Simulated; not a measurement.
A geometry from early in the relaxation of one CO on a Cu slab with (111) faces (15 atoms a cell, 5 planes), at the in-plane lattice given, started with C 2.0 Å from Cu-Cu-Cu.

```yaml
crystal:
  lattice:
    - [4.42133, 0.00000, 0.00000]
    - [2.21066, 3.82898, 0.00000]
    - [0.00000, 0.00000, 28.50000]
  atoms:
    - { symbol: Cu, position: [0.00000, 0.33333, 0.28070] }
    - { symbol: Cu, position: [0.00000, 0.00000, 0.35383] }
    - { symbol: Cu, position: [0.33350, 0.99528, 0.42645] }
    - { symbol: Cu, position: [0.99822, 0.32782, 0.50008] }
    - { symbol: Cu, position: [0.99781, 0.00159, 0.57464] }
    - { symbol: Cu, position: [0.33333, 0.66667, 0.28070] }
    - { symbol: Cu, position: [0.33333, 0.33333, 0.35383] }
    - { symbol: Cu, position: [0.66662, 0.32837, 0.42663] }
    - { symbol: Cu, position: [0.32973, 0.66223, 0.50013] }
    - { symbol: Cu, position: [0.33215, 0.33486, 0.57468] }
    - { symbol: Cu, position: [0.66667, 0.00000, 0.28070] }
    - { symbol: Cu, position: [0.66667, 0.66667, 0.35383] }
    - { symbol: Cu, position: [0.99977, 0.66154, 0.42642] }
    - { symbol: Cu, position: [0.66389, 0.99408, 0.50020] }
    - { symbol: Cu, position: [0.66519, 0.66806, 0.57472] }
    - { symbol: C, position: [0.66681, 0.33285, 0.62309] }
    - { symbol: O, position: [0.66656, 0.33306, 0.66422] }
```

Model: 17-atom slab, 9x9x1 mesh, Fermi-Dirac 0.1 eV, dipole correction, one frame; no symmetry held; no spin, no spin-orbit, no U, no dispersion correction.

### Question
Which of the free atoms feel forces over three tenths of the largest in PBE, and what are they? Held atoms (counted from 1): 1, 2, 6, 7, 11, 12.

### Answer


```tsv
atom	Fx (eV/Å)	Fy	Fz
O17	0.00	0.00	0.34
Cu8	0.00	0.01	0.14
Cu5	0.03	-0.06	-0.08
```
